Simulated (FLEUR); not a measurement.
Worked example: self-consistent single point of TiCo (Pm-3m, 2 atoms in the cell) in FLEUR.

Method: FLEUR with PBE, all-electron FLAPW (FLEUR), scalar-relativistic valence.

The change in words: lattice scaled by 0.98. Reference geometry:
```yaml
crystal:
  lattice:
    - [2.92310, 0.00000, 0.00000]
    - [0.00000, 2.92310, 0.00000]
    - [0.00000, 0.00000, 2.92310]
  atoms:
    - { symbol: Ti, position: [0.00000, 0.00000, 0.00000], spin: 1.0 }
    - { symbol: Co, position: [0.50000, 0.50000, 0.50000], spin: 3.0 }
```
(The spins are starting values, not results.)

Reference input (self-consistent single point, DFT, PBE, all-electron FLAPW (FLEUR), scalar-relativistic valence): Kmax = 3.5 1/bohr; GmaxXC = 12.2 1/bohr; xcFunctional = pbe; jspins = 2; l_soc = F; mode = gauss; fermiSmearingEnergy = 0.00999582 Htr; mesh (inpgen div1-3) = 15 15 15; inpgen gamma flag = false; Gmax = 12.2 1/bohr; numbands = 0; maxIterBroyd = 15. This run's input differs from it in these lines:

```diff
@@ -3,5 +3,5 @@
 &input film=f /
-2.9231030000 0.0000000000 0.0000000000
-0.0000000000 2.9231030000 0.0000000000
-0.0000000000 0.0000000000 2.9231030000
+2.8646410000 0.0000000000 0.0000000000
+0.0000000000 2.8646410000 0.0000000000
+0.0000000000 0.0000000000 2.8646410000
 1.8897261246
@@ -43,5 +43,5 @@
          <bravaisMatrix>
-            <row-1>    5.5238641039966332     0.0000000000000000     0.0000000000000000</row-1>
-            <row-2>    0.0000000000000000     5.5238641039966332     0.0000000000000000</row-2>
-            <row-3>    0.0000000000000000     0.0000000000000000     5.5238641039966332</row-3>
+            <row-1>    5.4133869353002684     0.0000000000000000     0.0000000000000000</row-1>
+            <row-2>    0.0000000000000000     5.4133869353002684     0.0000000000000000</row-2>
+            <row-3>    0.0000000000000000     0.0000000000000000     5.4133869353002684</row-3>
          </bravaisMatrix>
```

Output, abridged:

```
 Iteration:     1   Distance:      48.97128825 me/bohr^3
 Iteration:     2   Distance:      45.26272525 me/bohr^3
 Iteration:     3   Distance:      33.42407059 me/bohr^3
 Iteration:     4   Distance:      18.93265780 me/bohr^3
 Iteration:     5   Distance:      47.89000555 me/bohr^3
   [... 38 lines left out ...]
 Iteration:    44   Distance:       0.00002147 me/bohr^3
 Iteration:    45   Distance:       0.00002077 me/bohr^3
 Iteration:    46   Distance:       0.00001116 me/bohr^3
 Iteration:    47   Distance:       0.00000381 me/bohr^3
 Run finished successfully
 Stop message:
   Structural relaxation: Done

[file out, last iteration]
             iter=     48
[...]
          total density-effective poten   -3.5717522063E+03
          total charge density-energy d   -1.0198748972E+02
 Updated energy parameters for spin:           1
 Updated energy parameters for spin:           2
[...]
 fermi energy and band-weighting factors:

[...]
FERMIE:
          first approx. to ef    (T=0)  :   0.446324 htr   (energy of the highest occ. eigenvalue)
          number of occ. states  (T=0)  :       3236
          first approx. to seigv (T=0)  : -13.695634 htr
          sum of weights of occ. states :  27.005630
          sum of semicore charge        :   0.000000 e
          fermi energy=   0.44568 har   work function= -12.12767 ev
   [... lines left out ...]
     k-point=   23
     k-point=   24
     k-point=   25
     k-point=   26
     k-point=   27
     k-point=   28
     k-point=   29
     k-point=   30
     k-point=   31
     k-point=   32
     k-point=   33
     k-point=   34
     k-point=   35
     k-point=   36
     k-point=   37
     k-point=   38
     k-point=   39
     k-point=   40
     k-point=   41
     k-point=   42
     k-point=   43
     k-point=   44
     k-point=   45
```

The run converged in 47 iterations. FLEUR gives forces in its relaxation mode, with a further iteration, so its stop message speaks of a relaxation. Against the reference run the total energy rises by 93.1 meV/atom and the size of the net moment goes from 0.30 to 0.14 μB/atom.

The starting cell comes from a database of computed structures (which also holds hypothetical and non-ambient phases and stackings), without a prior relaxation at this level. Its lattice was rescaled by a random factor within 2.5 % of one. For this run, on top of that: lattice scaled by 0.98. The moments shrank to a small part of their start, a low-spin state that need not be the lowest. Values depend on the basis (sphere radii, cutoffs, local orbitals), which need not be converged.

Cost on one core of a shared machine: roughly 3 min.
